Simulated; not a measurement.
System: antifluorite K₂S. Method: r²SCAN0 (PAW).

Numerical settings: plane-wave cutoff 520 eV, 6×6×6 k mesh, Fermi–Dirac smearing 0.01 eV, scalar-relativistic PAW data made under PBE.

A third-order Birch–Murnaghan fit to the energies gives V0 = 33.627 Å³/atom, B0 = 20.8 GPa, B′ = 4.4.

| V (Å³/atom) | P (GPa) |
|---|---|
| 31.966 | 1.180 |
| 33.073 | ? |
| 33.648 | -0.013 |
| 34.489 | ? |
| 35.330 | ? |

**Question.** Estimate the withheld pressures from this fit; the answers are the runs' own values.

**Answer.** 
- 33.073, P (GPa): 0.359
- 34.489, P (GPa): -0.499
- 35.330, P (GPa): -0.923

The formula P = (3/2) B0 (x^(7/3) − x^(5/3)) [1 + (3/4)(B′ − 4)(x^(2/3) − 1)] with x = V0/V meets the computed pressures within 0.01 GPa when these rounded values are put in.

Measured, for comparison: equilibrium volume per atom 33.65 Å³/atom (temperature not stated, not corrected to a static lattice; as tabulated in Syrotyuk et al. (2015), arXiv:1510.06546). Computed (rounded) less measured: equilibrium volume per atom -0.1 %.

Static lattice: no zero-point or thermal effects.

The result took very roughly 16 core-minutes.

The program is a first-principles code.
